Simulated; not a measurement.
Structures of equal composition on the (0001) surface of wurtzite GaN (Ga plane on top): 2x2 N adatom at H3; 2x2 N adatom at T1; 2x2 N adatom at T4. The slabs share one bottom face, and each structure is named by its start. These are constructed structures in small cells; real faces may alloy, dewet or reconstruct in larger ones, and not all known structures of the face are among them. Slabs of about 14 Å with all that they carry, Fermi-Dirac smearing of 0.025 eV. Bottom of the slabs: H caps. Relaxed from the named starts with such symmetry as they have, on meshes of like density; energies extrapolated to zero smearing; no spin-orbit coupling, no U. Spin-polarised runs, if any, are marked in brackets, and their order is one that fits the cell; the others ran without spin. Where a second, spin-polarised start was run, the lower counts.

Host crystal: wurtzite GaN, with a band gap (PBE, scalar-relativistic without spin-orbit coupling).

Level of theory: r2SCAN, at the PBE geometry (plane waves to 500 eV, PAW).

### Question
Rank these by energy per 1x1 cell (lowest first), as r2SCAN, at the PBE geometry gives it.

### Answer
2x2 N adatom at H3 (0.000 eV, gap 0.49 eV on the mesh), 2x2 N adatom at T4 (0.528 eV, gap 0.48 eV on the mesh), 2x2 N adatom at T1 (0.944 eV, no gap over 0.04 eV on the mesh)
